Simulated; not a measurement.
Defect: Os-vacancy pair (Os on one host W site, one W site vacant) in bcc W, neutral cell. The step: Os and the vacancy change places (Os-vacancy distance between ideal sites 2.76 Å throughout); the atom moves 2.76 Å along (0.50, 0.50, 0.50) of the unit cell; the moving atom starts with neighbours W at 2.73, 2 W at 2.74, 4 W at 2.76, 3 W at 3.15, 2 W at 3.18, W at 3.22 Å and ends with W at 2.73, 2 W at 2.74, 4 W at 2.76, 3 W at 3.15, 2 W at 3.18, W at 3.22 Å. A PBE band (plane-wave PAW, a 2×2×3 k-point mesh shifted by half a step, 36 host sites, 42 SCF runs with any check of the saddle's order, static, no finite-size correction) gives a forward barrier of 1.37 eV. The saddle point's order was not checked, and it lies on a symmetry element of the cell, where a band can be held. Forms of the defect that were not tried may lie lower.

Single points at the band's start and saddle point can refine it. Rough cost of one point, in units of the band's mean SCF on the same machine:

```tsv
Level	Cost of one point
PBE, a 3×3×5 k-point mesh shifted by half a step	about 4
r2SCAN at 500 eV, a 2×2×3 k-point mesh shifted by half a step	about 2
```

**Question.** Which of these move the barrier by more than 0.1 eV, and how far does each move it?

**Answer.** PBE, a 3×3×5 k-point mesh shifted by half a step: +0.16 eV; r2SCAN at 500 eV, a 2×2×3 k-point mesh shifted by half a step: +0.23 eV. Each functional is compared with PBE at the same k-points.

The program is an electronic-structure code.
